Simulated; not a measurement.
**KNbO3: pressure series**

Take KNbO3 (space group P4mm, No. 99; a = 3.992 Å, c = 4.229 Å) as the base.

Cell and atoms are relaxed at each pressure.

Level of theory: PBE, scalar-relativistic without spin-orbit coupling, earlier PAW set.

Notes on the quantities. enthalpy: H = E + PV relative to the base's energy.

| change | density | band gap | smallest direct gap | enthalpy | shortest interatomic distance |
|---|---|---|---|---|---|
| base | 4.44 g/cm³ | 1.60 eV | 2.48 eV | – | 1.832 Å |
| pressure −2 GPa | 3.60 g/cm³ | 1.65 eV | 2.63 eV | -0.20 eV/atom | 1.791 Å |
| pressure −1 GPa | 3.71 g/cm³ | 1.67 eV | 2.65 eV | -0.10 eV/atom | 1.791 Å |
| pressure 1.8 GPa | 4.53 g/cm³ | 1.61 eV | 2.48 eV | +0.15 eV/atom | 1.846 Å |
| pressure 4.2 GPa | 4.63 g/cm³ | 1.62 eV | 2.48 eV | +0.35 eV/atom | 1.859 Å |
| pressure 9 GPa | 4.77 g/cm³ | 1.65 eV | 2.48 eV | +0.73 eV/atom | 1.875 Å |
| pressure 18 GPa | 4.98 g/cm³ | 1.72 eV | 2.44 eV | +1.41 eV/atom | 1.887 Å |
| pressure 30 GPa | 5.21 g/cm³ | 1.80 eV | 2.44 eV | +2.29 eV/atom | 1.876 Å |
| pressure 45 GPa | 5.46 g/cm³ | 1.89 eV | 2.50 eV | +3.34 eV/atom | 1.841 Å |
| pressure 60 GPa | 5.70 g/cm³ | 1.96 eV | 2.54 eV | +4.35 eV/atom | 1.807 Å |

Load acts through the strain it causes; cell and atoms are relaxed under it. Stability against distortions was not tested. No other phases were tried under pressure. This is not the structure that KNbO3 has at room temperature and ambient pressure.
